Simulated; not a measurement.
# SiSe2 under a change: Si → Sn

The parent structure is SiSe₂ (space group Ibam, No. 72; a = 6.301 Å, b = 9.302 Å, c = 5.856 Å; made of chains).

It is then changed as follows: every Si is replaced by Sn, then cell and atoms are relaxed.

Calculations: Kohn–Sham DFT with the PBEsol functional, run with PAW and 420 eV plane waves, scalar-relativistic without spin-orbit coupling. Γ-centred 7×7×7 mesh, Fermi–Dirac width 0.05 eV, for the changed cell.

| quantity | base | changed | shift |
|---|---|---|---|
| volume per atom | 28.60 Å³ | 32.79 Å³ | +4.19 Å³ |
| density | 3.60 g/cm³ | 4.67 g/cm³ | +1.07 g/cm³ |
| space group | Ibam (No. 72) | Ibam (No. 72) | – |
| band gap | 1.65 eV | 1.20 eV | -0.45 eV |
| gap character | indirect, point on the Σ₀–Γ line (near Σ₀) → X | indirect, Γ → X | – |
| smallest direct gap | 1.71 eV | 1.32 eV | -0.396 eV |
| width of the top valence band | 0.77 eV | 0.52 eV | -0.242 eV |
| hole mass | – | 1.0 mₑ along a, 0.24 mₑ along b, 0.94 mₑ along c (at Γ) | – |
| valence-band top at Γ (three highest levels, from the VBM) | – | 0.00, -0.04, -0.82 eV | – |

Masses are band curvatures over ±0.01 Å⁻¹ around the edge. Whether these cells are dynamically stable was not tested. As relaxed here, SnSe2 is a hypothetical phase, not in the database extracts checked. No dispersion term is included in the PBEsol runs.
